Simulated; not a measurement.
## CdI2, pressure series

The parent structure is CdI₂ in the CdI2 type structure (space group P-3m1, No. 164; a = 4.2465 Å, c = 6.8962 Å; layered, stacked along the Cartesian z axis).

Cell and atoms are relaxed at each pressure.

Level of theory: r2SCAN+rVV10 (PAW; 500 eV plane waves; no spin-orbit coupling).

Candidates:
(a) pressure 10 GPa
(b) pressure 7.5 GPa
(c) pressure 3 GPa
(d) pressure 0.7 GPa

Base values:

The band gap comes out as 2.76 eV.

Question: Order them by band gap, lowest first.

Answer: (a) pressure 10 GPa (2.21 eV), (b) pressure 7.5 GPa (2.36 eV), (c) pressure 3 GPa (2.64 eV), (d) pressure 0.7 GPa (2.73 eV)

With I present, leaving out spin-orbit coupling can change the band edges. Load acts through the strain it causes; cell and atoms are relaxed under it. Stability against distortions was not tested. No other phases were tried under pressure.
